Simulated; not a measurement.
**Worked energetics: wurtzite AlN(10-10)**

System: wurtzite AlN(10-10), 3 double layers in a 9.3 x 10.0 Å surface cell, sampled on 1x1x1. All values below come from PBE-D3(BJ) (plane waves to 420 eV, PAW). The slab states were run without spin polarisation. Static barriers from climbing-image NEB or a saddle search; ends from one prepared geometry each; cell and mesh not converged. The saddle order is not shown.

Consider this step: CH4 dissociates at its C-H bond, C on Al and H on N (to an N site 3.2 Å from the first).

Total energies of the cell in eV (only differences have meaning):

```
state               energy (eV)
------------------  -----------
start                -33577.579
top of the barrier   -33577.158
end                  -33578.237
```

### Question
Work out the barrier, the reaction energy, the back barrier, the rate at 373 K and the temperature at which it reaches one per second, for an assumed prefactor of 1e13 per second.

### Answer
Barrier = -33577.158 - (-33577.579) = 0.42 eV. Reaction energy = -33578.237 - (-33577.579) = -0.66 eV. Back barrier = -33577.158 - (-33578.237) = 1.08 eV.
With an assumed prefactor of 1e13 per second, the rate at 373 K (kT = 0.0321 eV) is 1e13 x exp(-0.42 / 0.0321) = about 10^7.3 per second, and it reaches one per second at T = 0.42 / (8.617e-5 x ln 1e13) = about 160 K. This rate is for a molecule that stays adsorbed, which desorption can pre-empt. A hydrogen atom moves in this step, so zero-point energy and tunnelling, left out here, usually make it faster, above all at low temperature.
